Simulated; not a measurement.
Subject: the energy of configuration A over configuration B. The value is E(A) − E(B).

Cell A: a slab of Al (fcc, Fm-3m) cut along (111), 92 atoms, hexagonal cell of 11.26 Å (109.9 Å²), symmetry P3m1, 12.7 Å thick under 16 Å of vacuum, in-plane vectors held at the crystal's; planes from bottom to top: Al16 × 5 | C6H6, its two faces unlike (dipole correction applied); added, foreign or displaced atoms, above the top plane: C6H6 with no bond to the solid, its nearest contact C···Al 3.50 Å; spin state with PBE: run without spin, k-point mesh 4×4×1.
```yaml
crystal:
  lattice:
    - [11.26401, 0.00000, 0.00000]
    - [5.63201, 9.75492, 0.00000]
    - [0.00000, 0.00000, 28.44197]
  atoms:
    - { symbol: Al, position: [0.91678, 0.16661, 0.27800] }
    - { symbol: Al, position: [0.16661, 0.16661, 0.27800] }
    - { symbol: Al, position: [0.41669, 0.16651, 0.27813] }
    - { symbol: Al, position: [0.66680, 0.16651, 0.27813] }
    - { symbol: Al, position: [0.91667, 0.41666, 0.27795] }
    - { symbol: Al, position: [0.16651, 0.41669, 0.27813] }
    - { symbol: Al, position: [0.41667, 0.41667, 0.27823] }
    - { symbol: Al, position: [0.66680, 0.41669, 0.27813] }
    - { symbol: Al, position: [0.91657, 0.66671, 0.27803] }
    - { symbol: Al, position: [0.16651, 0.66680, 0.27813] }
    - { symbol: Al, position: [0.41669, 0.66680, 0.27813] }
    - { symbol: Al, position: [0.66671, 0.66671, 0.27803] }
    - { symbol: Al, position: [0.91667, 0.91667, 0.27795] }
    - { symbol: Al, position: [0.16661, 0.91678, 0.27800] }
    - { symbol: Al, position: [0.41666, 0.91667, 0.27795] }
    - { symbol: Al, position: [0.66671, 0.91657, 0.27803] }
    - { symbol: Al, position: [0.00000, 0.00000, 0.36069] }
    - { symbol: Al, position: [0.24999, 0.00000, 0.36069] }
    - { symbol: Al, position: [0.49999, 0.99979, 0.36081] }
    - { symbol: Al, position: [0.75022, 0.99979, 0.36081] }
    - { symbol: Al, position: [0.00000, 0.24999, 0.36069] }
    - { symbol: Al, position: [0.24985, 0.24985, 0.36083] }
    - { symbol: Al, position: [0.50014, 0.24972, 0.36087] }
    - { symbol: Al, position: [0.75031, 0.24985, 0.36083] }
    - { symbol: Al, position: [0.99979, 0.49999, 0.36081] }
    - { symbol: Al, position: [0.24972, 0.50014, 0.36087] }
    - { symbol: Al, position: [0.50014, 0.50014, 0.36087] }
    - { symbol: Al, position: [0.75022, 0.49999, 0.36081] }
    - { symbol: Al, position: [0.99979, 0.75022, 0.36081] }
    - { symbol: Al, position: [0.24985, 0.75031, 0.36083] }
    - { symbol: Al, position: [0.49999, 0.75022, 0.36081] }
    - { symbol: Al, position: [0.75000, 0.75000, 0.36082] }
    - { symbol: Al, position: [0.08333, 0.08333, 0.44197] }
    - { symbol: Al, position: [0.33332, 0.08300, 0.44213] }
    - { symbol: Al, position: [0.58357, 0.08286, 0.44202] }
    - { symbol: Al, position: [0.83368, 0.08300, 0.44213] }
    - { symbol: Al, position: [0.08300, 0.33332, 0.44213] }
    - { symbol: Al, position: [0.33310, 0.33310, 0.44182] }
    - { symbol: Al, position: [0.58381, 0.33310, 0.44182] }
    - { symbol: Al, position: [0.83368, 0.33332, 0.44213] }
    - { symbol: Al, position: [0.08286, 0.58357, 0.44202] }
    - { symbol: Al, position: [0.33310, 0.58381, 0.44182] }
    - { symbol: Al, position: [0.58357, 0.58357, 0.44202] }
    - { symbol: Al, position: [0.83327, 0.58346, 0.44224] }
    - { symbol: Al, position: [0.08300, 0.83368, 0.44213] }
    - { symbol: Al, position: [0.33332, 0.83368, 0.44213] }
    - { symbol: Al, position: [0.58346, 0.83327, 0.44224] }
    - { symbol: Al, position: [0.83327, 0.83327, 0.44224] }
    - { symbol: Al, position: [0.91681, 0.16660, 0.52351] }
    - { symbol: Al, position: [0.16660, 0.16660, 0.52351] }
    - { symbol: Al, position: [0.41684, 0.16625, 0.52294] }
    - { symbol: Al, position: [0.66691, 0.16625, 0.52294] }
    - { symbol: Al, position: [0.91660, 0.41680, 0.52370] }
    - { symbol: Al, position: [0.16625, 0.41684, 0.52294] }
    - { symbol: Al, position: [0.41667, 0.41667, 0.52226] }
    - { symbol: Al, position: [0.66691, 0.41684, 0.52294] }
    - { symbol: Al, position: [0.91668, 0.66666, 0.52370] }
    - { symbol: Al, position: [0.16625, 0.66691, 0.52294] }
    - { symbol: Al, position: [0.41684, 0.66691, 0.52294] }
    - { symbol: Al, position: [0.66666, 0.66666, 0.52370] }
    - { symbol: Al, position: [0.91660, 0.91660, 0.52370] }
    - { symbol: Al, position: [0.16660, 0.91681, 0.52351] }
    - { symbol: Al, position: [0.41680, 0.91660, 0.52370] }
    - { symbol: Al, position: [0.66666, 0.91668, 0.52370] }
    - { symbol: Al, position: [0.99993, 0.99993, 0.60639] }
    - { symbol: Al, position: [0.25014, 0.99993, 0.60639] }
    - { symbol: Al, position: [0.49988, 0.00048, 0.60643] }
    - { symbol: Al, position: [0.74964, 0.00048, 0.60643] }
    - { symbol: Al, position: [0.99993, 0.25014, 0.60639] }
    - { symbol: Al, position: [0.25007, 0.25007, 0.60539] }
    - { symbol: Al, position: [0.49977, 0.25046, 0.60515] }
    - { symbol: Al, position: [0.74986, 0.25007, 0.60539] }
    - { symbol: Al, position: [0.00048, 0.49988, 0.60643] }
    - { symbol: Al, position: [0.25046, 0.49977, 0.60515] }
    - { symbol: Al, position: [0.49977, 0.49977, 0.60515] }
    - { symbol: Al, position: [0.74964, 0.49988, 0.60643] }
    - { symbol: Al, position: [0.00048, 0.74964, 0.60643] }
    - { symbol: Al, position: [0.25007, 0.74986, 0.60539] }
    - { symbol: Al, position: [0.49988, 0.74964, 0.60643] }
    - { symbol: Al, position: [0.75000, 0.75000, 0.60643] }
    - { symbol: C, position: [0.29255, 0.54073, 0.72488] }
    - { symbol: C, position: [0.41672, 0.54073, 0.72488] }
    - { symbol: C, position: [0.54073, 0.41672, 0.72488] }
    - { symbol: C, position: [0.54073, 0.29255, 0.72488] }
    - { symbol: C, position: [0.41672, 0.29255, 0.72488] }
    - { symbol: C, position: [0.29255, 0.41672, 0.72488] }
    - { symbol: H, position: [0.19568, 0.63757, 0.72477] }
    - { symbol: H, position: [0.41675, 0.63757, 0.72477] }
    - { symbol: H, position: [0.63757, 0.41675, 0.72477] }
    - { symbol: H, position: [0.63757, 0.19568, 0.72477] }
    - { symbol: H, position: [0.41675, 0.19568, 0.72477] }
    - { symbol: H, position: [0.19568, 0.41675, 0.72477] }
```

Cell B: a slab of Al (fcc, Fm-3m) cut along (111), 92 atoms, hexagonal cell of 11.26 Å (109.9 Å²), symmetry P3m1, 13.6 Å thick under 19 Å of vacuum, in-plane vectors held at the crystal's; planes from bottom to top: Al16 × 5 | C6H6; added, foreign or displaced atoms, above the top plane: C6H6 with no bond to the solid, its nearest contact C···Al 4.29 Å; spin state with PBE: run without spin, k-point mesh 4×4×1.
```
Al40C3H3
1.0
   11.26401     0.00000     0.00000
    5.63201     9.75492     0.00000
    0.00000     0.00000    32.08024
Al C H
80 6 6
Cartesian
 11.26401   1.62582   8.26395
  2.81601   1.62582   8.26395
  5.63204   1.62583   8.26395
  8.44798   1.62583   8.26395
 12.67201   4.06458   8.26352
  4.22403   4.06457   8.26395
  7.04001   4.06455   8.26420
  9.85599   4.06457   8.26395
 14.08000   6.50329   8.26368
  5.63200   6.50325   8.26395
  8.44802   6.50325   8.26395
 11.26402   6.50329   8.26368
 15.48799   8.94199   8.26352
  7.04001   8.94201   8.26395
  9.85604   8.94199   8.26352
 12.67201   8.94200   8.26368
 -0.00018  -0.00010  10.61682
  2.81618  -0.00010  10.61682
  5.63205   0.00006  10.61675
  8.44796   0.00006  10.61675
  1.40800   2.43894  10.61682
  4.22427   2.43888  10.61733
  7.04001   2.43884  10.61757
  9.85575   2.43888  10.61733
  2.81608   4.87747  10.61675
  5.63210   4.87740  10.61757
  8.44791   4.87740  10.61757
 11.26393   4.87747  10.61675
  4.22404   7.31612  10.61675
  7.04001   7.31589  10.61733
  9.85598   7.31612  10.61675
 12.67201   7.31619  10.61631
  1.40800   0.81291  12.93335
  4.22451   0.81314  12.93423
  7.04001   0.81335  12.93455
  9.85550   0.81314  12.93423
  2.81645   3.25196  12.93423
  5.63247   3.25191  12.93576
  8.44754   3.25191  12.93576
 11.26356   3.25196  12.93423
  4.22439   5.69015  12.93455
  7.04001   5.68983  12.93576
  9.85563   5.69015  12.93455
 12.67201   5.69038  12.93319
  5.63195   8.12855  12.93423
  8.44807   8.12855  12.93423
 11.26402   8.12910  12.93319
 14.08001   8.12910  12.93319
 11.26316   1.62631  15.25083
  2.81686   1.62631  15.25083
  5.63314   1.62691  15.25433
  8.44688   1.62691  15.25433
 12.67201   4.06479  15.25083
  4.22551   4.06499  15.25433
  7.04001   4.06455  15.25843
  9.85450   4.06499  15.25433
 14.08047   6.50302  15.25084
  5.63238   6.50176  15.25433
  8.44763   6.50176  15.25433
 11.26355   6.50302  15.25084
 15.48781   8.94189  15.25083
  7.04001   8.94102  15.25083
  9.85622   8.94189  15.25083
 12.67201   8.94254  15.25084
 -0.00013  -0.00007  17.60300
  2.81613  -0.00007  17.60300
  5.63228   0.00066  17.60574
  8.44774   0.00066  17.60574
  1.40800   2.43888  17.60300
  4.22507   2.43935  17.60915
  7.04001   2.43986  17.62115
  9.85494   2.43935  17.60915
  2.81671   4.87736  17.60574
  5.63299   4.87689  17.62115
  8.44703   4.87689  17.62115
 11.26330   4.87736  17.60574
  4.22444   7.31562  17.60574
  7.04001   7.31496  17.60915
  9.85557   7.31562  17.60574
 12.67201   7.31619  17.60254
  6.34174   5.27394  21.83250
  7.73827   5.27394  21.83250
  8.43651   4.06457  21.83250
  7.73824   2.85514  21.83250
  6.34178   2.85514  21.83250
  5.64351   4.06457  21.83250
  5.79691   6.21760  21.83792
  8.28310   6.21760  21.83792
  9.52615   4.06457  21.83792
  8.28306   1.91147  21.83792
  5.79695   1.91147  21.83792
  4.55386   4.06457  21.83792
```

Plane-wave PAW calculations with the program, its PAW set soft_1, cutoff 420 eV, 500 eV for r2SCAN. The structures were relaxed with PBE+D3(BJ), within the held lattices, till forces were small; other levels are single points on them. Neutral cells; Fermi-Dirac smearing of at most 0.10 eV in the solids, energies taken to zero width. The lattices are those relaxed with PBE+D3(BJ), so at other levels the solids can be strained, which adds to the spread. Larger cells are relaxed from a start prepared with the learned potential CHGNet, on a coarser mesh till forces fall under 0.03 eV/Å, which some starts already meet. A dispersion term (D3(BJ), or D4 for r2SCAN) was computed beside these levels and is taken off wherever the name lacks it. Nuclei at rest; no vibrational terms. Both cells hold benzene flat over the same hollow site in the same orientation, and differ mainly in its height. In cell B the relaxation stopped far out, where the forces on each atom are small, so B is a point on the molecule's way to the surface and not a second minimum. Values are for these cell sizes. Cell A has symmetry P3m1 and got no random move, so less symmetric positions, which may lie lower, weren't tried. Cell B has symmetry P3m1 and got no random move, so less symmetric positions, which may lie lower, weren't tried.

Task: What value does r2SCAN+D4 give?

Result: -0.09 eV for A less B, so A lies lower.

Task: List the value at the remaining levels and say how far they part.

Result: 
```json
[
 {"Method": "PBE", "value (eV)": "0.13", "less r2SCAN+D4": "0.22"},
 {"Method": "PBE+D3(BJ)", "value (eV)": "-0.17", "less r2SCAN+D4": "-0.08"},
 {"Method": "r2SCAN", "value (eV)": "0.02", "less r2SCAN+D4": "0.11"}
]
```

The levels span 0.30 eV, from PBE+D3(BJ) (-0.17) to PBE (0.13). They disagree on the sign.
